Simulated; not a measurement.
A periodic model of molten Si$_{30}$N$_{40}$Cu: The frame is taken from the liquid, at a set temperature of 3300 K (mean kinetic temperature of the stretch 3616 K), run with the CHGNet potential and a short-range wall. N atoms were pushed apart under 1.9 Å during the dynamics, to hinder bonds among them. The volume is set by the preparation, not predicted. It is a model cell: composition and starting density were chosen by hand, and all elements were melted together. Levels lie close to the Fermi energy in this frame, and no moments were tried. The stretch lasted under a few ps.

```
CELL_PARAMETERS angstrom
      9.28594     0.00000     0.00000
      0.00000     9.28594     0.00000
      0.00000     0.00000     9.28594
ATOMIC_POSITIONS crystal
  Si 0.19351 0.70281 0.56894
  Si 0.84379 0.17208 0.16647
  Si 0.91267 0.00206 0.92836
  Si 0.95621 0.21078 0.39721
  Si 0.36594 0.09738 0.55724
  Si 0.68660 0.65462 0.60750
  Si 0.10475 0.57677 0.94906
  Si 0.46149 0.53963 0.47454
  Si 0.56948 0.22459 0.43494
  Si 0.11656 0.88716 0.68239
  Si 0.81469 0.39742 0.39079
  Si 0.09123 0.98021 0.05430
  Si 0.78066 0.81218 0.07201
  Si 0.20908 0.37755 0.58063
  Si 0.63801 0.20714 0.75463
  Si 0.65591 0.45997 0.10274
  Si 0.25996 0.05950 0.23918
  Si 0.92920 0.29479 0.73444
  Si 0.00570 0.87831 0.35511
  Si 0.78391 0.52126 0.88627
  Si 0.63717 0.07471 0.93812
  Si 0.44203 0.86186 0.48643
  Si 0.40462 0.50035 0.81078
  Si 0.19022 0.36614 0.24486
  Si 0.39206 0.80373 0.07224
  Si 0.72605 0.74243 0.34413
  Si 0.35447 0.27180 0.98113
  Si 0.97404 0.55336 0.71428
  Si 0.78871 0.05096 0.51379
  Si 0.19815 0.62817 0.29134
  N  0.01842 0.39910 0.62683
  N  0.72820 0.04046 0.07727
  N  0.56797 0.84793 0.24327
  N  0.13088 0.55884 0.12383
  N  0.40921 0.69544 0.40792
  N  0.73586 0.30293 0.15521
  N  0.59245 0.84377 0.08203
  N  0.30027 0.93530 0.13363
  N  0.17963 0.43634 0.39955
  N  0.82408 0.65686 0.71228
  N  0.96171 0.50494 0.90149
  N  0.08517 0.00319 0.83752
  N  0.96689 0.93655 0.55123
  N  0.49979 0.15754 0.88030
  N  0.66124 0.83655 0.51558
  N  0.52635 0.39388 0.38241
  N  0.31055 0.65680 0.95776
  N  0.98655 0.13312 0.00744
  N  0.77645 0.25060 0.58483
  N  0.17183 0.76922 0.38297
  N  0.36674 0.04340 0.37881
  N  0.26323 0.55716 0.64393
  N  0.75221 0.33649 0.83378
  N  0.31907 0.22481 0.15127
  N  0.74516 0.64565 0.07726
  N  0.75724 0.57087 0.42801
  N  0.54491 0.43418 0.91727
  N  0.52003 0.60719 0.65276
  N  0.52663 0.14089 0.59397
  N  0.30282 0.92399 0.62076
  N  0.94487 0.86800 0.02253
  N  0.80788 0.08324 0.33596
  N  0.84779 0.81279 0.23510
  N  0.07149 0.02728 0.25647
  N  0.05118 0.72488 0.70744
  N  0.75466 0.04075 0.80698
  N  0.46975 0.40098 0.24207
  N  0.22967 0.19645 0.60233
  N  0.24866 0.43170 0.89437
  N  0.96846 0.36866 0.29779
  Cu 0.14638 0.21310 0.90530
```

Method: PBE, scalar-relativistic without spin-orbit coupling (plane waves to 420 eV, PAW). Sampling: the zone centre alone; Fermi-Dirac width 0.1 eV; no spin polarisation, though the count of electrons is odd. One k-point is coarse where levels lie close to the Fermi energy, as here: forces can move by some tenths of an eV/Å on a denser mesh.

Problem. What static pressure (without the ions' kinetic part) does the frame have on this sampling and cutoff?

Solution. 9.12 GPa

Problem. Give the forces on the atoms.

Solution. 
| atom | Fx | Fy | Fz |
|---|---|---|---|
| Si1 | 1.73 | -1.58 | -1.80 |
| Si2 | -0.05 | -4.54 | -2.21 |
| Si3 | -7.55 | 3.55 | -11.08 |
| Si4 | 3.45 | -3.24 | 1.40 |
| Si5 | -6.46 | -1.25 | -0.01 |
| Si6 | -0.58 | 1.52 | -2.75 |
| Si7 | 9.45 | 1.73 | 2.20 |
| Si8 | -0.80 | 1.38 | 3.22 |
| Si9 | 2.27 | -1.65 | -1.76 |
| Si10 | -2.40 | 7.98 | 2.95 |
| Si11 | -3.51 | 2.65 | -0.76 |
| Si12 | 3.90 | -1.12 | 1.49 |
| Si13 | -0.38 | 3.84 | 0.48 |
| Si14 | -1.71 | 0.48 | -0.60 |
| Si15 | 0.63 | 1.72 | -4.78 |
| Si16 | -3.16 | -0.23 | 0.37 |
| Si17 | 0.07 | 3.38 | 2.51 |
| Si18 | -3.41 | -4.80 | 1.91 |
| Si19 | -1.33 | 1.09 | 0.78 |
| Si20 | -3.49 | 0.62 | 0.16 |
| Si21 | 0.17 | -4.25 | 4.16 |
| Si22 | 0.77 | -0.91 | -1.92 |
| Si23 | 0.43 | 4.93 | 1.07 |
| Si24 | -0.42 | -0.56 | -5.64 |
| Si25 | 2.73 | -4.04 | -2.49 |
| Si26 | -3.45 | 0.91 | 0.39 |
| Si27 | 2.96 | 1.68 | -2.83 |
| Si28 | 1.05 | 2.65 | -1.01 |
| Si29 | 1.33 | -2.08 | 2.15 |
| Si30 | 1.70 | -4.93 | -3.91 |
| N31 | 1.40 | 3.47 | -1.57 |
| N32 | 3.59 | 0.29 | 2.26 |
| N33 | 0.50 | -2.08 | -2.41 |
| N34 | 0.80 | -1.19 | 7.76 |
| N35 | -0.82 | -0.16 | -1.12 |
| N36 | -3.22 | 6.07 | -0.18 |
| N37 | -4.19 | 0.30 | 1.63 |
| N38 | -2.54 | -2.11 | -4.77 |
| N39 | 3.57 | 3.71 | 2.90 |
| N40 | -1.22 | -2.92 | 3.90 |
| N41 | -2.36 | -1.64 | -2.54 |
| N42 | 1.80 | -2.24 | -1.45 |
| N43 | -0.05 | 0.62 | -2.92 |
| N44 | -2.96 | 1.78 | 0.33 |
| N45 | -0.88 | -0.03 | -0.57 |
| N46 | -1.80 | 0.57 | 0.01 |
| N47 | 1.66 | 3.12 | -0.36 |
| N48 | -0.43 | 6.21 | 6.83 |
| N49 | 0.85 | -1.96 | -0.30 |
| N50 | -5.36 | 3.02 | 2.80 |
| N51 | 3.12 | -0.61 | 3.44 |
| N52 | 0.91 | -3.68 | -0.05 |
| N53 | 3.06 | 1.83 | -0.75 |
| N54 | -3.45 | 0.07 | 2.67 |
| N55 | -1.28 | -11.12 | -3.33 |
| N56 | -0.68 | 1.87 | 0.83 |
| N57 | -1.50 | 0.83 | 2.03 |
| N58 | -0.46 | -2.79 | 0.25 |
| N59 | 4.13 | 1.59 | 2.74 |
| N60 | 0.87 | -2.63 | 0.01 |
| N61 | 2.22 | -5.87 | -0.31 |
| N62 | 1.26 | 1.64 | 0.10 |
| N63 | 4.15 | 0.32 | 8.29 |
| N64 | 1.70 | 0.16 | -0.88 |
| N65 | 3.26 | -1.60 | -1.03 |
| N66 | 0.05 | -0.13 | -2.07 |
| N67 | 2.03 | 2.33 | -0.99 |
| N68 | -0.84 | 4.18 | 0.39 |
| N69 | -0.28 | -4.51 | 0.42 |
| N70 | 0.43 | -2.24 | -1.34 |
| Cu71 | -1.01 | 0.61 | -2.31 |
(forces in eV/Å)
